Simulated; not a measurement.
Start of a relaxation of BP-ML on BP-ML (BP-ML is planar boron phosphide; BP-ML a predicted or substrate-bound sheet, here free):

```
CELL_PARAMETERS angstrom
      3.20577     0.00000     0.00000
     -1.60289     2.77628     0.00000
      0.00000     0.00000    21.35000
ATOMIC_POSITIONS crystal
  B  0.33333 0.66667 0.42155
  P  0.66667 0.33333 0.42155
  B  0.00000 0.00000 0.57845
  P  0.66667 0.33333 0.57845
```

Computed with PBE (plane waves to 420 eV, PAW). No spin–orbit coupling. Its k-point mesh 12×12×1, Fermi–Dirac width 0.01 eV. A dipole correction is on.

Without a dispersion term the force test is met over a range of spacings. Held fixed: the whole cell; free forces relaxed under 0.012 eV/Å.

### Question
What does it relax into, and how much energy is released?

### Answer
The energy falls by 0.144 eV, and the end has space group P-3m1, which the start had and the run cannot lower; the largest move of an atom within the cell is 0.762 Å (B1).

```
CELL_PARAMETERS angstrom
      3.20577     0.00000     0.00000
     -1.60289     2.77628     0.00000
      0.00000     0.00000    21.35000
ATOMIC_POSITIONS crystal
  B  0.33333 0.66667 0.38587
  P  0.66667 0.33333 0.38590
  B  0.00000 0.00000 0.61413
  P  0.66667 0.33333 0.61410
```
